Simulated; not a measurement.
Run on a (111) slab of MnSi (cut from a parent of space group no. 198; 24 atoms in the cell): relaxation of the atoms.

Method of the run: PBE, PAW files (plane waves).

```
CELL_PARAMETERS angstrom
      6.43237     0.00000     0.00000
      3.21619     5.57060     0.00000
      0.00000     0.00000    18.92240
ATOMIC_POSITIONS crystal
  Mn 0.08209 0.80917 0.31709
  Mn 0.80917 0.30917 0.31709
  Mn 0.30917 0.08209 0.31709
  Mn 0.40015 0.40015 0.39177
  Mn 0.74876 0.47584 0.45391
  Mn 0.47584 0.97584 0.45391
  Mn 0.97584 0.74876 0.45391
  Mn 0.06681 0.06681 0.52858
  Mn 0.41543 0.14251 0.59073
  Mn 0.14251 0.64251 0.59073
  Mn 0.64251 0.41543 0.59073
  Mn 0.73348 0.73348 0.66541
  Si 0.69452 0.00296 0.35686
  Si 0.00296 0.50296 0.35686
  Si 0.50296 0.69452 0.35686
  Si 0.06681 0.06681 0.40928
  Si 0.36119 0.66963 0.49367
  Si 0.66963 0.16963 0.49367
  Si 0.16963 0.36119 0.49367
  Si 0.73348 0.73348 0.54609
  Si 0.02785 0.33629 0.63050
  Si 0.33629 0.83629 0.63050
  Si 0.83629 0.02785 0.63050
  Si 0.40015 0.40015 0.68292
```
Moments meant for the start (each program seeds them in its own way; μB, in the order of the atoms Mn Mn Mn Mn Mn Mn Mn Mn Mn Mn Mn Mn Si Si Si Si Si Si Si Si Si Si Si Si): 4.0 4.0 4.0 4.0 4.0 4.0 4.0 4.0 4.0 4.0 4.0 4.0 0.0 0.0 0.0 0.0 0.0 0.0 0.0 0.0 0.0 0.0 0.0 0.0.

Reference input (self-consistent single point, DFT, PBE, plane waves, PAW files): basis.ecutwfc = 420 eV; kpoints.mp_grid.grid = 4 4 1; hamiltonian.xc = pbe; hamiltonian.pseudopotentials = {kind: paw} (the program's default PAW files); magnetization.spin_polarized = true; scf.occupations.method = cold; scf.occupations.width = 0.1 eV. This run's input differs from it in these lines:

```diff
@@ -42,2 +42,3 @@
   occupations: { method: cold, width: 0.1 }
+relax: {}
 output:
```

Log, with long lists cut:

```
   [... SCF lines of the steps left out ...]
relax step   1: F+E_penalty+E_count = -54416.17553328 eV  Δ(F+E_penalty+E_count) = +0.000e0 eV  max|allowed force component| = 1.083e0 eV/Å  Δτ_max = 0.0000 Å  (21 SCF iters, dr2 threshold 2.50e-6 eV, accepted)
relax step   2: F+E_penalty+E_count = -54416.46753189 eV  Δ(F+E_penalty+E_count) = -2.920e-1 eV  max|allowed force component| = 5.398e-1 eV/Å  Δτ_max = 0.0629 Å  (13 SCF iters, dr2 threshold 7.32e-5 eV, accepted)
   [... lines left out ...]
relax step   5: F+E_penalty+E_count = -54416.58975699 eV  Δ(F+E_penalty+E_count) = -1.019e-3 eV  max|allowed force component| = 3.560e-2 eV/Å  Δτ_max = 0.0068 Å  (16 SCF iters, dr2 threshold 6.71e-7 eV, accepted)
relax step   6: F+E_penalty+E_count = -54416.58994494 eV  Δ(F+E_penalty+E_count) = -1.880e-4 eV  max|allowed force component| = 3.052e-3 eV/Å  Δτ_max = 0.0020 Å  (14 SCF iters, dr2 threshold 1.50e-7 eV, accepted)
relax step   7: F+E_penalty+E_count = -54416.58994498 eV  Δ(F+E_penalty+E_count) = -4.467e-8 eV  max|allowed force component| = 3.076e-3 eV/Å  Δτ_max = 0.0000 Å  (5 SCF iters, accepted)
the relaxation is at rest under the 3 symmetry operations that the run kept from its start: a minimum is not shown …
the relaxation's final electronic state is not compared with the one that a single-point calculation of its input finds at the relaxed geometry …
Stability not checked (fill_not_monotonic)
Magnetization: 20.0922 μB (124.0461 up, 103.9539 down)
   [... lines left out ...]
Absolute magnetization: 22.7984 μB (∫|ρ↑−ρ↓|, with the PAW one-centre terms)
Free energy (F): -54416.589945 eV
Fermi energy:    4.123413 eV
   [... lines left out ...]
    - { symbol: Si, position: [0.025123926997768276, 0.34742878940842414, 0.6274795344965353] }
    - { symbol: Si, position: [0.34742878940842403, 0.8278872835938077, 0.6274795344965353] }
    - { symbol: Si, position: [0.8278872835938076, 0.02512392699776829, 0.6274795344965353] }
    - { symbol: Si, position: [0.40014666666666665, 0.4001466666666666, 0.6883939548972154] }
```

The run converged. 

Summary of the result:
- Free energy E − TS (on the zero of these files) = -54416.5899 eV
- Fermi level (on the code's own zero) = 4.12 eV
- Pressure averaged over the cell with its vacuum = -0.98 GPa
- Largest force (vector length) = 0.003 eV/Å
- Size of the cell's spin moment = 20.09 μB
- Relaxation steps = 7

The starting cell comes from a database of computed structures (which also holds hypothetical and non-ambient phases and stackings), without a prior relaxation at this level. The slab is cut from that crystal, and its faces start unrelaxed. Its lattice was rescaled in the plane by a random factor within 2.5 % of one. The magnetic order is the one reached from the typed start; others were not searched systematically. The two faces of this cut differ, and no dipole correction was used. The relaxation keeps the symmetry of its start, so its end need not be a minimum.

These are the values that this program gave, and no reference: magnetic slabs can end in a higher state.

Cost on one core of a shared machine: roughly 10 min.

Keys are those of the program.
